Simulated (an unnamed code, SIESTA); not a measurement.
An unnamed-code input for a self-consistent single point of LaPd₂ (I4/mmm, 3 atoms in the cell) (DFT, PBEsol, plane waves, PAW files made with PBE):

Unnamed-code input:
```yaml
crystal:
  lattice:
    - [-1.93532300, 1.93532300, 4.31875200]
    - [1.93532300, -1.93532300, 4.31875200]
    - [1.93532300, 1.93532300, -4.31875200]
  atoms:
    - { symbol: La, position: [0.00000000, 0.00000000, 0.00000000] }
    - { symbol: Pd, position: [0.75000000, 0.25000000, 0.50000000] }
    - { symbol: Pd, position: [0.25000000, 0.75000000, 0.50000000] }
kpoints:
  mp_grid:
    grid: [9, 9, 9]
hamiltonian:
  xc: pbesol
  pseudopotentials:
    paw: { folder: ./paw }
    kind: paw
scf:
  occupations:
    method: fermi_dirac
    width: 0.1
output:
  forces: true
  eigenvalues: true
  stress: true
```

Question: Give the SIESTA input for the same structure, mesh, smearing and functional.

Answer: This is the input that was run; spellings and numerical settings could be chosen otherwise.

```
# files in the folder: La.psml Pd.psml (PseudoDojo PBEsol standard)
SystemName  LaPd2
SystemLabel siesta

NumberOfAtoms                3
NumberOfSpecies              2
%block ChemicalSpeciesLabel
  1 57 La
  2 46 Pd
%endblock ChemicalSpeciesLabel
LatticeConstant              1.0 Ang
%block LatticeVectors
    -1.935323000    1.935323000    4.318752000
     1.935323000   -1.935323000    4.318752000
     1.935323000    1.935323000   -4.318752000
%endblock LatticeVectors
AtomicCoordinatesFormat      Ang
%block AtomicCoordinatesAndAtomicSpecies
     0.000000000    0.000000000    0.000000000  1
     0.000000000    1.935323000    2.159376000  2
     1.935323000    0.000000000    2.159376000  2
%endblock AtomicCoordinatesAndAtomicSpecies

XC.functional                GGA
XC.authors                   PBEsol
PAO.BasisSize                DZP
PAO.EnergyShift              0.005 Ry
MeshCutoff                   400 Ry
%block kgrid.MonkhorstPack
    9   0   0  0.0
    0   9   0  0.0
    0   0   9  0.0
%endblock kgrid.MonkhorstPack
OccupationFunction           FD
ElectronicTemperature        100.0 meV

MaxSCFIterations             150
SCF.Mixer.Method             Pulay
SCF.Mixer.Weight             0.1
SCF.Mixer.History            6
SCF.DM.Tolerance             1.0E-05
Diag.ParallelOverK           true
WriteForces                  true
Charge.Mulliken              end
```

Basis settings and potentials, where a program has them, do not carry over. This input uses DFT, GGA PBEsol, numerical atomic orbitals DZP, PseudoDojo PBEsol standard norm-conserving potentials (rewritten from UPF to PSML). Both were run: pressure 4.08 GPa in the unnamed code and 7.84 in SIESTA. The unnamed code's pressure is the one without its finite-basis correction.

On the unnamed code: the starting cell comes from a database of computed structures (which also holds hypothetical and non-ambient phases and stackings), without a prior relaxation at this level. Its lattice was rescaled by a random factor within 2.5 % of one. For this run, on top of that: lattice scaled by 0.98. Spin polarisation is off. With a pressure of about 4 GPa the cell is away from its equilibrium volume at this level.

On SIESTA: the starting cell comes from a database of computed structures (which also holds hypothetical and non-ambient phases and stackings), without a prior relaxation at this level. Its lattice was rescaled by a random factor within 2.5 % of one. For this run, on top of that: lattice scaled by 0.98. Spin polarisation is off. Values carry the incompleteness of an atom-centred basis. With a pressure of about 8 GPa the cell is away from its equilibrium volume at this level.
